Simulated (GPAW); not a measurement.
A self-consistent single point of AgGaSe2 (P1, 8 atoms in the cell) with GPAW.

Computed with PBE, GPAW PAW datasets PBE (gpaw-data 1.0.1) (plane waves; GPAW 25.7.0).

The change in words: atoms moved at random. Reference geometry:
```xyz
8
Lattice="-2.9513 2.9513 5.3606 2.9513 -2.9513 5.3606 2.9513 2.9513 -5.3606" Properties=species:S:1:pos:R:3 pbc="T T T"
Ga     0.0000     0.0000     5.3606
Ga     2.9513     0.0000     2.6803
Ag     0.0000     0.0000     0.0000
Ag     0.0000     2.9513     2.6803
Se     1.2395     1.4756     6.7007
Se     1.4756    -1.2395     4.0204
Se     1.7117     1.4756     1.3401
Se     1.4756     4.1908    -1.3401
```

Reference input (self-consistent single point, DFT PBE, plane waves, GPAW PAW datasets PBE (gpaw-data 1.0.1)): mode = pw; ecut = 600 eV; xc = PBE; kpts = 3 3 3; mesh shift (steps) = 0 0 0; occupations.name = fermi-dirac; occupations.width = 0.02 eV; nbands = -8; convergence.forces = 0.001 eV/Å; convergence.bands = -6; symmetry.symmorphic = false; symmetry.tolerance = 0.0005. This run's input differs from it in these lines:

```diff
@@ -8,10 +8,10 @@
                     [2.951273, 2.951273, -5.360576]],
-              scaled_positions=[[0.500000, 0.500000, 0.000000],
-                                [0.250000, 0.750000, 0.500000],
-                                [0.000000, 0.000000, 0.000000],
-                                [0.750000, 0.250000, 0.500000],
-                                [0.875000, 0.835000, 0.460000],
-                                [0.165000, 0.625000, 0.040000],
-                                [0.375000, 0.415000, 0.540000],
-                                [0.585000, 0.125000, 0.960000]],
+              scaled_positions=[[0.503676, 0.507957, 0.019727],
+                                [0.253185, 0.738422, 0.485026],
+                                [-0.002531, 0.003360, -0.005766],
+                                [0.752119, 0.242446, 0.497268],
+                                [0.876831, 0.840278, 0.469589],
+                                [0.154460, 0.627329, 0.035024],
+                                [0.381258, 0.421095, 0.545075],
+                                [0.581002, 0.119111, 0.954057]],
               pbc=True)
```

Output (repeated stretches shortened):

```
     iter     time        total  log10-change:
                         energy   eigst   dens  force
iter:   1 --:--:--   -29.209848   -0.17
iter:   2 --:--:--   -29.072243   -1.50  -1.25
iter:   3 --:--:--   -28.580760   -1.25  -1.28
iter:   4 --:--:--   -28.652255   -2.18  -1.60
iter:   5 --:--:--   -28.894340   -1.29  -1.70
iter:   6 --:--:--   -28.520261   -1.91  -1.99
iter:   7 --:--:--   -28.505658   -2.78  -2.18
iter:   8 --:--:--   -28.506791c  -4.03  -2.81
iter:   9 --:--:--   -28.506042c  -4.26  -2.90
iter:  10 --:--:--   -28.505616c  -4.59  -2.93
iter:  11 --:--:--   -28.505633c  -4.55  -3.24
iter:  12 --:--:--   -28.505515c  -5.78  -3.45
iter:  13 --:--:--   -28.505488c  -5.80  -3.51
iter:  14 --:--:--   -28.505480c  -6.89  -3.56
iter:  15 --:--:--   -28.505478c  -6.67  -3.64
iter:  16 --:--:--   -28.505485c  -6.68  -3.69
iter:  17 --:--:--   -28.505502c  -5.64  -3.72
iter:  18 --:--:--   -28.505488c  -6.57  -4.14c
iter:  19 --:--:--   -28.505488c  -7.66c -4.36c
iter:  20 --:--:--   -28.505487c  -7.72c -4.42c -2.61
iter:  21 --:--:--   -28.505488c  -7.28  -4.72c
iter:  22 --:--:--   -28.505487c  -7.29  -4.79c
iter:  23 --:--:--   -28.505487c  -8.58c -4.90c -2.36
iter:  24 --:--:--   -28.505487c  -8.41c -5.02c -3.28c
Converged after 24 iterations.

Dipole moment: (-2.969786, 3.064285, -0.944497) |e|*Ang

Energy contributions relative to reference atoms: (reference = -659379.124288)

Kinetic:        +96.984632
Potential:      -87.966026
External:        +0.000000
XC:             -37.724956
Entropy (-ST):   -0.000000
Local:           +0.200863
SIC:             +0.000000
--------------------------
Free energy:    -28.505487
Extrapolated:   -28.505487

Showing only first 2 kpts
 Kpt  Band  Eigenvalues  Occupancy
  0    30      4.66134    2.00000
  0    31      4.92544    2.00000
  0    32      5.60829    0.00000
  0    33      7.30206    0.00000

  1    30      4.23947    2.00000
  1    31      4.37325    2.00000
  1    32      7.25481    0.00000
  1    33      7.71255    0.00000

Fermi level: 5.26652

Gap: 0.683 eV
Transition (v -> c):
   [... lines left out ...]
  2 Ag    0.29864    0.20933   -0.03149
  3 Ag    0.00736   -0.16879    0.01366
  4 Se    0.34453    0.34131    0.43604
  5 Se   -0.50726   -1.24638    0.54294
  6 Se   -0.89410    0.61755   -0.76719
  7 Se    0.26388    0.83573    0.16482

Stress tensor:
    -0.048803    -0.002847    -0.002209
    -0.002847    -0.048364     0.005338
    -0.002209     0.005338    -0.046599
Stress (GPa, Voigt): [-7.8191 -7.7488 -7.466   0.8553 -0.3539 -0.4561]
```

The run converged in 24 iterations. GPAW prints stress with tension positive. Against the reference run the free energy rises by 7.5 meV/atom, the pressure hardly changes (7.67 to 7.68 GPa), the largest force goes from 0.973 to 1.451 eV/Å and the gap on the mesh goes from 0.729 to 0.683 eV.

The starting cell has typed, rounded lattice constants, without a prior relaxation at this level. Its lattice was rescaled by a random factor within 2.5 % of one. For this run, on top of that: atoms moved at random. With a pressure of about 8 GPa the cell is away from its equilibrium volume at this level. Forces in this geometry exceed 1 eV/Å.

Cost on one core of a shared machine: roughly 80 s.
